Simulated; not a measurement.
In a free zigzag chain of Re atoms, spin-degenerate bands cross the Fermi level 4 times between Γ and the zone edge.

Calculation: PBE (plane waves to 420 eV, PAW). Mesh 1×1×82. Collinear spin, started with parallel moments, which vanish. One-dimensional cell, images about 11 Å apart. A hypothetical model. Only distortions within the start's symmetry and period were free. Pairing along the axis, which can open a gap, is among the distortions not tried. Values not marked SOC lack spin–orbit coupling.

Question: What are the conductance and the two-terminal resistance of a perfect, endless piece?

Answer: Each crossing on the half of the zone with k > 0 has a partner at −k, so it gives one mode in each direction. Counting spin there are 8 modes, each carrying e²/h = 38.74 μS. G = 8 × 38.74 = 309.9 μS and R = 1/G = 3.23 kΩ, whatever the length. Scattering by phonons, roughness and contacts can only raise R.
